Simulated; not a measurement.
# Several settings converged on a (100) slab of SrGa2 (cut from a parent of space group no. 191; 6 atoms in the cell)

```xyz
6
Lattice="4.3294 0.0000 0.0000 0.0000 4.8245 0.0000 0.0000 0.0000 20.2490" Properties=species:S:1:pos:R:3 pbc="T T T"
Sr     2.1647     0.0000     8.2498
Ga     0.0000     2.4123     9.4996
Ga     0.0000     2.4123     7.0000
Sr     0.0000     0.0000    11.9992
Ga     2.1647     2.4123    13.2490
Ga     2.1647     2.4123    10.7494
```

Base method: PBEsol, default PAW files made with PBE (plane waves).

Base settings: basis.ecutwfc = 30.9 Ry; kpoints.mp_grid.grid = 6 5 1; hamiltonian.xc = pbesol; hamiltonian.pseudopotentials = {kind: paw} (the program's default PAW files); scf.occupations.method = fermi_dirac; scf.occupations.width = 0.0073 Ry.

The count of work is k-points × plane waves × bands × iterations; it is no time. Core times come from one kind of shared machine, to one figure; runs under 30 s give none.

**The vacuum**

The mesh stays at the base's, so the ladder's end is converged at best in this setting alone.

Only quantities that move along the ladder and can be compared are tabulated.

| vacuum between outermost atoms (Å) | free energy less the last step's (meV/atom) | largest difference of a force vector from the last step's (eV/Å) | count of work / last |
|---|---|---|---|
| 3.0 | -144.91 | 0.885 | 0.23 |
| 4.0 | -46.49 | 0.348 | 0.25 |
| 5.0 | -12.20 | 0.123 | 0.31 |
| 6.0 | -3.46 | 0.054 | 0.34 |
| 7.0 | -1.31 | 0.020 | 0.37 |
| 8.0 | -0.54 | 0.007 | 0.39 |
| 10.0 | -0.09 | 0.001 | 0.45 |
| 12.0 | -0.01 | 0.000 | 0.50 |
| 14.0 | 0.00 | 0.000 | 0.56 |
| 17.0 | 0.00 | 0.000 | 0.64 |
| 20.0 | 0.00 | 0.000 | 0.73 |
| 25.0 | 0.00 | 0.000 | 0.86 |
| 30.0 | 0.00 | 0.000 | 1.0 |

Smallest vacuum between outermost atoms (Å) that holds the free energy within 2 meV/atom of the last step, with all finer ones: 7.0, at 0.37 of the last step's count of work; the step before is off by 3.5 meV/atom.

Smallest vacuum between outermost atoms (Å) that holds the forces within 0.005 eV/Å of the last step, with all finer ones: 10.0, at 0.45 of the last step's count of work; the step before is off by 0.007 eV/Å.

**The plane-wave cutoff**

The mesh stays at the base's, so the ladder's end is converged at best in this setting alone.

Only quantities that move along the ladder and can be compared are tabulated.

| basis.ecutwfc | free energy less the last step's (meV/atom) | largest difference of a force vector from the last step's (eV/Å) | count of work / last |
|---|---|---|---|
| 15.4 Ry | 4035.63 | 0.072 | 0.14 |
| 18.4 Ry | 830.70 | 0.007 | 0.16 |
| 21.7 Ry | 101.17 | 0.027 | 0.21 |
| 26.1 Ry | 3.50 | 0.003 | 0.28 |
| 30.9 Ry | 0.85 | 0.000 | 0.35 |
| 37.1 Ry | 0.20 | 0.000 | 0.46 |
| 46.3 Ry | 0.09 | 0.000 | 0.65 |
| 61.7 Ry | 0.00 | 0.000 | 1.0 |

Coarsest basis.ecutwfc that holds the forces within 0.005 eV/Å of the last step, with all finer ones: 26.1 Ry, at 0.28 of the last step's count of work; the step before is off by 0.027 eV/Å.

Coarsest basis.ecutwfc that holds the free energy within 0.5 meV/atom of the last step, with all finer ones: 37.1 Ry; the step before is off by 0.85 meV/atom.

**The depth of the relaxed slab**

On a (100) slab of SrGa2 (cut from a parent of space group no. 191; 3 atoms in the cell), and deeper slabs.

In this ladder: relax = atoms; relax.f_tol = 0.02 eV/Å.

Surface energy = (E_slab − N e_bulk)/2A, with e_bulk from the bulk crystal on its finest mesh (264 k-points); errors per atom of slab and bulk, whose meshes differ, grow with N.

The mesh stays at the base's, so the ladder's end is converged at best in this setting alone.

Only quantities that move along the ladder and can be compared are tabulated.

| atoms | surface energy (J/m²) | relaxation steps | core time / last (rough) |
|---|---|---|---|
| 3 | 1.117 | 5 | – |
| 9 | 1.298 | 5 | 0.5 |
| 12 | 1.324 | 3 | 0.7 |
| 15 | 1.324 | 3 | 1 |

Smallest size that holds the surface energy within 0.05 J/m² of the last step, with all finer ones: 9; the step before is off by 0.21 J/m².

On the base run: the starting cell comes from a database of computed structures (which also holds hypothetical and non-ambient phases and stackings), without a prior relaxation at this level. The slab is cut from that crystal, and its faces are unrelaxed. Its lattice was rescaled by up to half a per cent.

Keys are those of the program.
